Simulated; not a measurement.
zinc blende CdSe, (111) cell (CdSe held in this type, which need not be the stable form), on its own PBE lattice.

```yaml
crystal:
  lattice:
    - [4.38128, 0.00000, 0.00000]
    - [-2.19064, 3.79430, 0.00000]
    - [0.00000, 0.00000, 10.73162]
  atoms:
    - { symbol: Cd, position: [0.00000, 0.00000, 0.00000] }
    - { symbol: Se, position: [0.00000, 0.00000, 0.25000] }
    - { symbol: Cd, position: [0.33333, 0.66667, 0.33333] }
    - { symbol: Se, position: [0.33333, 0.66667, 0.58333] }
    - { symbol: Cd, position: [0.66667, 0.33333, 0.66667] }
    - { symbol: Se, position: [0.66667, 0.33333, 0.91667] }
```

Values marked by level come from PBE (plane waves to 420 eV, PAW); r2SCAN (plane waves to 500 eV, PAW); PBE with spin-orbit coupling (plane waves to 420 eV, PAW); HSE06 (plane waves to 420 eV, PAW); HSE06 with spin-orbit coupling (plane waves to 420 eV, PAW). Geometries and values that name no level are of the first. Values not marked SOC have no spin–orbit coupling; PBE gaps are too small against experiment. Its k-point mesh 9×9×3, Fermi–Dirac width 0.01 eV. HSE06 ran on meshes of its own (6×6×2); its edges and gaps are taken over the mesh and over extra points off it, mostly where PBE has its edges.

All levels ran on one geometry.

```json
[
 {"level": "PBE", "mesh": "9×9×3", "gap (eV)": "0.49", "valence edge over the mean potential (eV)": "0.34", "conduction edge (eV)": "0.84"},
 {"level": "r2SCAN", "mesh": "9×9×3", "gap (eV)": "0.97", "valence edge over the mean potential (eV)": "0.05", "conduction edge (eV)": "1.02"},
 {"level": "HSE06", "mesh": "6×6×2", "gap (eV)": "[?]", "valence edge over the mean potential (eV)": "[?]", "conduction edge (eV)": "[?]"},
 {"level": "PBE+SOC", "mesh": "9×9×3", "gap (eV)": "0.38", "valence edge over the mean potential (eV)": "0.46", "conduction edge (eV)": "0.84"},
 {"level": "HSE06+SOC", "mesh": "6×6×2", "gap (eV)": "[?]", "valence edge over the mean potential (eV)": "[?]", "conduction edge (eV)": "[?]"}
]
```

Q: Some entries are withheld; supply them.

A: 
- HSE06, gap (eV): 1.41
- HSE06, valence edge over the mean potential (eV): -0.23
- HSE06, conduction edge (eV): 1.18
- HSE06+SOC, gap (eV): 1.27
- HSE06+SOC, valence edge over the mean potential (eV): -0.09
- HSE06+SOC, conduction edge (eV): 1.18
